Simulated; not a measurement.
Start from InP in the zinc blende structure (space group F-43m, No. 216; a = 5.9070 Å). Axes: x, y, z lie along the cube axes.

Structures relaxed with plane-wave PAW DFT at the r2SCAN level (unnamed code 500 eV), no spin-orbit coupling.

Base:

Simulated powder pattern, Cu Kα1, λ = 1.54056 Å (kinematic, ideal powder, no thermal factors, no anomalous dispersion; the 10 strongest lines at most, above 2 %, up to 2θ = 90°):

```json
[
 {"2θ (°)": "26.11", "I/Imax (%)": "100", "hkl": "(111)"},
 {"2θ (°)": "30.24", "I/Imax (%)": "26", "hkl": "(200)"},
 {"2θ (°)": "43.29", "I/Imax (%)": "56", "hkl": "(220)"},
 {"2θ (°)": "51.25", "I/Imax (%)": "45", "hkl": "(311)"},
 {"2θ (°)": "53.71", "I/Imax (%)": "6.9", "hkl": "(222)"},
 {"2θ (°)": "62.88", "I/Imax (%)": "8.8", "hkl": "(400)"},
 {"2θ (°)": "69.28", "I/Imax (%)": "18", "hkl": "(331)"},
 {"2θ (°)": "71.35", "I/Imax (%)": "8.4", "hkl": "(420)"},
 {"2θ (°)": "79.41", "I/Imax (%)": "18", "hkl": "(422)"},
 {"2θ (°)": "85.31", "I/Imax (%)": "14", "hkl": "(511)"}
]
```

After one change:

Simulated powder pattern, Cu Kα1, λ = 1.54056 Å (kinematic, ideal powder, no thermal factors, no anomalous dispersion; the 14 strongest lines at most, above 2 %, up to 2θ = 90°):

```
2θ (°)  I/Imax (%)
------  ----------
25.83          100
26.39           98
30.24           51
42.58           19
43.30           74
44.02           17
50.79           31
51.10           16
51.41           14
51.75           29
62.91           12
69.69           12
78.43           12
80.45           11
```

**Question.** Which of these changes matches the shifts?
A) biaxial strain −1.70 %, plane normal [111]
B) uniaxial strain ε_yy = +4.13 %
C) isotropic strain −4.11 %
D) tensor shear ε_xy = −1.59 %

**Answer.** D, tensor shear ε_xy = −1.59 %. Its volume per atom is 25.76 Å³ against 25.76 Å³, and its space group is Imm2 (No. 44).

Relaxations keep the symmetry of their start, so a distortion to a lower symmetry or another phase is not found. The cell may lie outside the range where this phase exists.
